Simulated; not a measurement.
Run on N2 (P1, 8 atoms in the cell): self-consistent single point.

Method of the run: HSE06, PAW files (plane waves).

```yaml
crystal:
  lattice:
    - [5.56052, 0.00000, 0.00000]
    - [0.00000, 5.56052, 0.00000]
    - [0.00000, 0.00000, 5.56052]
  atoms:
    - { symbol: N, position: [0.05154, 0.06641, 0.06252] }
    - { symbol: N, position: [0.94922, 0.94610, 0.96833] }
    - { symbol: N, position: [0.46817, 0.93924, 0.55112] }
    - { symbol: N, position: [0.54023, 0.03947, 0.41745] }
    - { symbol: N, position: [0.56091, 0.46643, 0.93300] }
    - { symbol: N, position: [0.42992, 0.54448, 0.07919] }
    - { symbol: N, position: [0.94009, 0.56269, 0.43395] }
    - { symbol: N, position: [0.05992, 0.43520, 0.55445] }
```

Reference input (self-consistent single point, DFT, HSE06, plane waves, PAW files made with PBE): basis.ecutwfc = 420 eV; kpoints.mp_grid.grid = 3 3 3; hamiltonian.xc = hse06; hamiltonian.pseudopotentials = {kind: paw} (the program's default PAW files); scf.occupations.method = gaussian; scf.occupations.width = 0.02 eV. This run's input differs from it in these lines:

```diff
@@ -23,2 +23,3 @@
   occupations: { method: gaussian, width: 0.02 }
+  algorithm: direct_min
 output:
```

The program printed (abridged):

```
Error: scf.algorithm: direct_min / scf.convergence.dm_fallback with hamiltonian.xc: <hybrid> without scf.eigensolver.kind.support_functions — direct minimisation on plane waves has no term of exact exchange; use an LDA or a GGA, or take scf.algorithm: direct_min and scf.convergence.dm_fallback out of the deck
```

The program stopped before any SCF iteration. 

The starting cell comes from a database of computed structures (which also holds hypothetical and non-ambient phases and stackings), without a prior relaxation at this level. Its atoms were displaced at random from the sites of space group no. 205.

Keys are those of the program.
